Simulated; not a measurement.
Consider AlSb in the zinc blende structure (space group F-43m, No. 216).

```
AlSb
1.0
    0.00000     3.08862     3.08862
    3.08862     0.00000     3.08862
    3.08862     3.08862     0.00000
Sb Al
1 1
Cartesian
  4.63293   4.63293   4.63293
  0.00000   0.00000   0.00000
```

Cartesian axes are those of the cell as printed.

The values are results of r2SCAN (plane waves to 500 eV, PAW, no SOC), not measurements.

Base values:

| Property | Value |
|---|---|
| Band gap | 1.51 eV |
| Volume per atom | 29.46 Å³ |

Now apply this change: tensile biaxial strain of 1.14 % in the plane normal to [001], as in epitaxy on a mismatched substrate; the out-of-plane cell vector and the atoms relax.

**Question.** What happens to the band gap?

**Answer.** The band gap decreases by 0.161 eV (1.51 eV → 1.34 eV).

**Question.** What happens to the volume per atom?

**Answer.** The volume per atom increases by 0.351 Å³ (29.46 Å³ → 29.82 Å³).

Spin-orbit coupling, missing from the scalar runs, can matter with Sb. No phonon test of stability was made.

The program is a code for electronic structure.
